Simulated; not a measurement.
Abridged output:

```
Relaxation: its limit of steps is 50 (relax.max_steps)
Pseudopotential: Li, paw, valence charge 3
Crystal: 1 atoms, lattice volume = 20.756 Å³
Basis set: ecut = 500 eV, 545 PW (Γ), exchange–correlation on 96×96×96 points (64 copies of the dense FFT grid, shifted against one another)
Bands: 6, of which v1, the nominal top of the filled ones, is band 2 counted from 1 (1 counted from 0)
Symmetry: 2 space group operations
k-points: 3430 of 6859
Functional: x = r2scan, c = r2scan; τ floored in thin density (d = 2e-4 eV/Å³)
SCF iter   1: F=—  HF=-205.134776 eV  |F-HF|=—  |Δ(HF+E_count)|=         —  Δρ=2.26e-3  dr2=3.02e-4  dr2_τ=3.30e-4  ethr=1.77e-3  ⟨swp⟩=5.5  Hψ=175912  notcnv=0
SCF iter   2: F=—  HF=-205.134588 eV  |F-HF|=—  |Δ(HF+E_count)|=   1.89e-4  Δρ=1.06e-3  dr2=7.66e-5  dr2_τ=6.55e-6  ethr=1.01e-5  ⟨swp⟩=2.0  Hψ=67974  notcnv=0  defer=626
SCF 1 converged in 6 iterations: F = -205.134597 eV  dr2 = 5.27e-12
relax step   1: F+E_penalty+E_count = -205.13459737 eV  Δ(F+E_penalty+E_count) = +0.000e0 eV  max|allowed force component| = 0.000e0 eV/Å  Δτ_max = 0.0000 Å  (6 SCF iters, accepted)
Crystal: 1 atoms, lattice volume = 20.756 Å³
SCF iter   1: F=—  HF=-205.134597 eV  |F-HF|=—  |Δ(HF+E_count)|=         —  Δρ=2.84e-7  dr2=5.27e-12  dr2_τ=2.51e-13  ethr=1.00e-12  ⟨swp⟩=1.0  Hψ=195854  notcnv=0
SCF iter   2: F=-205.134597 eV  HF=-205.134597 eV  |F-HF|=7.96e-13  |Δ(HF+E_count)|=  8.30e-12  Δρ=1.28e-7  dr2=1.07e-12  dr2_τ=5.82e-14  ethr=1.00e-12  ⟨swp⟩=3.0  Hψ=40721  notcnv=0
SCF 2 converged in 2 iterations: F = -205.134597 eV  dr2 = 1.07e-12
SCF converged after 2 iterations
Free energy (F): -205.134597 eV
Internal energy: -205.130702 eV  (E = F + TS)
E sigma→0 (E₀):  -205.132650 eV
Entropy (-TS):   -0.003895 eV (-3.895 meV/atom)
Fermi energy:    1.009713 eV
--- Forces (eV/Å), atoms counted from 1 ---
  atom   1  Li     0.00000000     0.00000000     0.00000000
--- Stress (GPa, compression-positive) ---
        0.162963       0.010456       0.091317
        0.010456       0.184713      -0.146569
        0.091317      -0.146569       0.164210
  P = ⅓ Tr σ = 0.1706 GPa (1.706 kbar)
--- Relaxed structure (1 steps of the walk, 1 accepted, 0 SCFs on fresh bases) ---
  atoms:
    - { symbol: Li, position: [0.0, 0.0, 0.0] }
```

**Question.** What was computed, and what are the main results?

**Answer.** Li, 1 atom in the cell, with the program, r2SCAN, PAW, cutoff 500 eV, no spin-orbit coupling. The last SCF converged to F = -205.134597 eV, or -205.1346 eV per atom, at a pressure of 0.17 GPa. The total energy compares only with runs of the same code, potentials and settings.

Only a 19×19×19 k-mesh was run, so the small differences between the stress's diagonal components aren't shown to be converged. The cell carries an imposed strain and was held fixed. No phonon test of stability was made. The cell was made from Li in the bcc (W type) structure (space group Im-3m, No. 229) by this change: strain tensor (xx, yy, zz, yz, xz, xy) = (+0.32, −1.71, +0.12, +0.86, −0.48, −0.10) %.

Keys are those of the program.
